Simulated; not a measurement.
# Be: response to strain

Consider Be in the hcp (Mg type) structure (space group P6_3/mmc, No. 194; relaxed with 0.1 eV smearing).

```
Be
1.0
    2.25515     0.00000     0.00000
   -1.12758     1.95302     0.00000
    0.00000     0.00000     3.55800
Be
2
Direct
  0.66667   0.33333   0.75000
  0.33333   0.66667   0.25000
```

Cartesian axes are those of the cell as printed.

Strains are applied to the cell and any free atomic positions relax.

Method: PBEsol (PAW, spin-orbit coupling left out).

Candidates:
(a) uniaxial strain ε_xx = +1.50 %
(b) uniaxial strain ε_xx = −2.00 %
(c) uniaxial strain ε_xx = +0.50 %

Notes on the quantities. energy relative to the base: free energy F.

Problem. Order them by energy relative to the base, highest first.

Solution. (b) uniaxial strain ε_xx = −2.00 % (+3.4 meV/atom), (a) uniaxial strain ε_xx = +1.50 % (+1.7 meV/atom), (c) uniaxial strain ε_xx = +0.50 % (+0.2 meV/atom)

Whether these cells are dynamically stable was not tested.
